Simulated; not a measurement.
Given:

Host crystal: monolayer 1H MoS2, with a band gap (PBE, scalar-relativistic without spin-orbit coupling).

End structure of H2O on monolayer 1H MoS2, one in a 3x3 cell, started at the site 'top S':

```xyz
30
Lattice="9.5540 0.0000 0.0000 -4.7770 8.2740 0.0000 0.0000 0.0000 22.5000" Properties=species:S:1:pos:R:3 pbc="T T T"
Mo     0.0009     1.8381    11.2498
Mo    -1.5917     4.5963    11.2498
Mo    -3.1844     7.3553    11.2485
Mo     3.1841     1.8378    11.2489
Mo     1.5923     4.5967    11.2500
Mo     0.0004     7.3545    11.2498
Mo     6.3699     1.8384    11.2497
Mo     4.7774     4.5965    11.2492
Mo     3.1850     7.3549    11.2497
S      1.5926     0.9187    12.8120
S      0.0004     3.6767    12.8130
S     -1.5926     6.4356    12.8123
S      4.7768     0.9193    12.8124
S      3.1849     3.6767    12.8123
S      1.5928     6.4354    12.8127
S      7.9624     0.9193    12.8129
S      6.3696     3.6771    12.8123
S      4.7777     6.4355    12.8120
S      1.5923     0.9194     9.6851
S      0.0004     3.6770     9.6869
S     -1.5916     6.4350     9.6867
S      4.7774     0.9189     9.6868
S      3.1846     3.6772     9.6868
S      1.5926     6.4353     9.6871
S      7.9621     0.9194     9.6867
S      6.3700     3.6770     9.6868
S      4.7771     6.4353     9.6863
O      1.6385     1.1735    16.6418
H      2.3755     1.8043    16.6414
H      2.0718     0.3059    16.6284
```

Slab: 30 atoms; k 2x2x1, smearing 0.01 eV, dipole-corrected; single point; no symmetry held, on the structure that PBE left; no spin, no spin-orbit, no U, no dispersion correction. At the end no host atom lies within bonding distance. In PBE it is, or lies within 0.03 eV of, the lowest of the starts that converged; the order may differ at this level.

A negative adsorption energy means that the adsorbate is more stable on the surface than in its reference.

Task: Give the change of the step from the bottom to the top vacuum level, against the clean slab at the level r2SCAN, at the PBE geometry run with an electronic-structure code.

Result: 0.001 eV

Task: Estimate the adsorption energy against H2O(g) at the same level that r2SCAN, at the PBE geometry returns for this input.

Result: -0.027 eV
